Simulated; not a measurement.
F on the 1x1 (111) surface of fcc Ni, ferromagnetic, one in a 2x1 cell, started at the site 'bridge Ni-Ni (span 2.5 Å)'

All values below come from PBE (plane waves to 420 eV, PAW).

Set-up: 9 atoms, 6.0 Å thick at the start under the adsorbate (thin: gaps and levels are the slab's own); mesh 7x14x1; 0.1 eV smearing; dipole correction on; 4 atoms held, the rest relaxed; held to the start's symmetry, so lower structures may exist; spin-polarised, no spin-orbit, no U, no dispersion correction. At the end it is bonded to 3 Ni. In PBE it is, or lies within 0.03 eV of, the lowest of the starts that converged.

The adsorption energy against ½ F2(g) is -251 kJ/mol, the work function of the top face comes out as 6.48 eV and the change of the work function comes out as 1.40 eV. The change of the step from the bottom to the top vacuum level, against the clean slab is 1.41 eV and the energy released by relaxation is 0.42 eV. The height of the binding atom over the mean of the host atoms within 0.3 Å of the top one comes out as 1.406 Å and the magnetic moment of the cell comes out as 5.76 μB. The nearest host atoms of the binding atom are one Ni at 1.96 Å and two Ni at 2.06 Å. The largest move of a host atom comes out as 0.08 Å and the note is in the relaxation the adsorbate left its starting site by 0.8 Å. The cost is around 22 core-minutes (rough).

A negative adsorption energy means that the adsorbate is more stable on the surface than in its reference.
